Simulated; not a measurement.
```
CELL_PARAMETERS angstrom
      2.46582     0.00000     0.00000
     -1.23291     2.13546     0.00000
      0.00000     0.00000    24.70000
ATOMIC_POSITIONS crystal
  C  0.33333 0.66667 0.36255
  C  0.66667 0.33333 0.36254
  C  0.33333 0.66667 0.50000
  C  0.00000 0.00000 0.50000
  C  0.33333 0.66667 0.63745
  C  0.66667 0.33333 0.63747
```

Level of theory: PBE+D3(BJ) (plane waves to 420 eV, PAW). Spin–orbit coupling is left out. Its k-point mesh 21×21×1, Fermi–Dirac width 0.05 eV. A dipole correction is on.

Q: Name the layers and their stacking, and give its main results.

A: 3 layers of graphene, started at antiparallel, shifted by (2/3,1/3) (ABA or Bernal stacking, as in graphite: in each layer one C lies in line with a C of the next layer and the other faces the centre of a ring, which is the stable registry against sliding).
- step of the vacuum level across the stack (top less bottom) = 0.00 eV
- work functions of the lower and upper faces = 4.28 and 4.28 eV
